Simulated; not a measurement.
The slab is Si(100) 2x1 dimer surface, one row of 4 dimers, 5 layers, bottom layer H-capped and fixed, every top atom capped by H; cell 7.7 x 15.3 Å; two neighbouring H replaced by OH; about 5 Å thick over the host's atoms, 24 atoms held; the lower dihydride is canted and the layers over it are shifted sideways by a few tenths of an Å, alike in all states. Method: PBE-D3(BJ) (plane waves to 420 eV, PAW). Sampling: 2x1x1 k points. The slab states were run without spin polarisation. Slab thickness, cell and mesh are as stated and are not converged limits. All energies are electronic energies at 0 K, without vibrations. Each state was relaxed from one prepared geometry.

One H2O a cell is brought to the surface left by an earlier step (SiHCl3 exchanges a ligand with a surface O-H group and HCl forms), after HCl has left. Relaxed result near the molecule:

```
atom    x (Å)   y (Å)   z (Å)
------  -----  ------  ------
Si(34)  4.093   8.293   7.554
H(61)   4.609  12.148   9.001
O(62)   4.703   8.205   9.123
H(65)   8.146   8.721   9.538
Si(a0)  4.727   9.145  10.444
Cl(a2)  6.532  10.166  10.460
Cl(a3)  4.678   7.911  12.087
H(a4)   3.628  10.124  10.495
O(b0)   4.345  11.089  13.161
H(b1)   4.332  10.167  13.468
H(b2)   3.461  11.424  13.381
```

Problem. What is the adsorption energy against the free H2O and the slab before, and how much of it is dispersion?

Solution. -0.13 eV (negative: bound); the D3 term gives -0.07 eV of it. Its closest contacts to the rest of the cell: H(b1)...Cl(a3) 2.67 Å, O(b0)...H(a4) 2.92 Å, H(b1)...H(a4) 3.06 Å.
